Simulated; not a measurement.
**Mg3Sb2, element substitutions**

Consider Mg3Sb2 (space group P-3m1, No. 164).

```yaml
crystal:
  lattice:
    - [4.59592, 0.00000, 0.00000]
    - [-2.29796, 3.98018, 0.00000]
    - [0.00000, 0.00000, 7.27158]
  atoms:
    - { symbol: Sb, position: [0.33333, 0.66667, 0.22580] }
    - { symbol: Sb, position: [0.66667, 0.33333, 0.77420] }
    - { symbol: Mg, position: [0.00000, 0.00000, 0.00000] }
    - { symbol: Mg, position: [0.33333, 0.66667, 0.63237] }
    - { symbol: Mg, position: [0.66667, 0.33333, 0.36763] }
```

Each row replaces one element on all its sites; cell and atoms are relaxed.

Method: PBE, spin-orbit coupling left out.

```
variant    band gap  volume per atom
-------  ----------  ---------------
base        0.15 eV         26.60 Å³
Sb → Te     0.58 eV         38.08 Å³
Sb → Sn  (withheld)       (withheld)
Mg → Ca     0.80 eV         34.03 Å³
```

What belongs in the blanks?


- Sb → Sn, band gap: zero
- Sb → Sn, volume per atom: 26.51 Å³

With Sb and Te present, leaving out spin-orbit coupling can change the band edges. Whether these cells are dynamically stable was not tested. As relaxed here, Mg3Te2, Mg3Sn2 and Ca3Sb2 are hypothetical phases, not in the database extracts checked. Mg3Te2 changed shape or symmetry markedly on relaxing and may have left the parent's structure type. The zero or small gap of Mg3Sb2 can change with the level of theory.
